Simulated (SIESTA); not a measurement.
Worked example: self-consistent single point of CdTe (R3m, 2 atoms in the cell) in SIESTA.

Computed with GGA PBE, numerical atomic orbitals DZP, PseudoDojo PBE standard norm-conserving potentials (rewritten from UPF to PSML) in SIESTA.

```
CdTe
1.0
    0.00000     3.24972     3.24972
    3.24972     0.00000     3.24972
    3.24972     3.24972     0.00000
Cd Te
1 1
Direct
  0.00444   0.00444   0.00444
  0.25000   0.25000   0.25000
```

Reference input (self-consistent single point, DFT, GGA PBE, numerical atomic orbitals DZP, PseudoDojo PBE standard norm-conserving potentials (rewritten from UPF to PSML)): XC.functional = GGA; XC.authors = PBE; potentials = PseudoDojo PBE standard; PAO.BasisSize = DZP; PAO.EnergyShift = 0.005 Ry; MeshCutoff = 350 Ry; kgrid.MonkhorstPack = 7 7 7; OccupationFunction = FD; ElectronicTemperature = 0.05 eV; MaxSCFIterations = 150; SCF.Mixer.Method = Broyden; SCF.Mixer.Weight = 0.25. This run's input differs from it in these lines:

```diff
@@ -39,3 +39,6 @@
 SCF.Mixer.History            6
-SCF.DM.Tolerance             1.0E-05
+SCF.DM.Converge              false
+SCF.H.Converge               false
+SCF.FreeE.Converge           true
+SCF.FreeE.Tolerance          1.0E-03 eV
 Diag.ParallelOverK           true
```

Output (repeated stretches shortened):

```
        iscf     Eharris(eV)        E_KS(eV)     FreeEng(eV)     dDmax    Ef(eV) dHmax(eV)
   scf:    1    -7613.614068    -7620.013471    -7620.013471  1.571517 -3.249651 10.075064
   scf:    2    -7622.660985    -7621.544233    -7621.544234  0.230425 -3.429450  3.876078
   scf:    3    -7621.904480    -7621.788387    -7621.788388  0.134969 -3.560892  0.593285
   scf:    4    -7621.785322    -7621.788590    -7621.788590  0.024920 -3.682480  0.431229
SCF Convergence by FreeE criterion
|FreeE_i-FreeE_(i-1)| (eV) <     0.00100000
max |DM_out - DM_in|         :     0.0249197844
max |H_out - H_in|      (eV) :     0.4312286209
SCF cycle converged after 4 iterations

Using DM_out to compute the final energy and forces

siesta: E_KS(eV) =            -7621.7886

siesta: E_KS - E_eggbox =     -7621.7886

siesta: Atomic forces (eV/Ang):
     1   -0.165063   -0.165063   -0.165063
     2    0.164780    0.164780    0.164780
   Tot   -0.000283   -0.000283   -0.000283
   Max    0.165063
   Res    0.164921    sqrt( Sum f_i^2 / 3N )
   Max    0.165063    constrained

Stress tensor Voigt[x,y,z,yz,xz,xy] (kbar):      -19.14      -19.14      -19.14       -5.45       -5.45       -5.45
(Free)E + p*V (eV/cell)    -7620.9686
Target enthalpy (eV/cell)    -7621.7886

   [... lines left out ...]
siesta: FreeEng =     -7621.788590
siesta: Cell volume =         68.638506 Ang**3
siesta:          19.13956585         12.99559189  kBar
   [... lines left out ...]
               5dxz    5dx2-y2
   2 16.167   1.642   0.109   1.247   1.247   1.247   0.151   0.151   0.151
              2.001   2.001   2.001   2.001   2.001   0.056   0.056   0.025

              0.056   0.025

mulliken: Qtot =       36.000

Mulliken Atomic Populations:
Atom #   charge [q] valence [e]  Species
     1     0.167362   19.832638  Cd
     2    -0.167362   16.167362  Te
 Total    -0.000000
```

The run converged in 4 iterations. Against the reference run the free energy goes up by 1.4 meV/atom, the pressure moves little (1.89 to 1.91 GPa), the largest force hardly changes (0.284 to 0.286 eV/Å) and the gap on the mesh moves little (0.979 to 0.971 eV).

The starting cell has typed, rounded lattice constants, without a prior relaxation at this level. Its lattice was rescaled by up to half a per cent. One atom was moved a little off its site on purpose. Spin-orbit coupling is off. Values carry the incompleteness of an atom-centred basis.
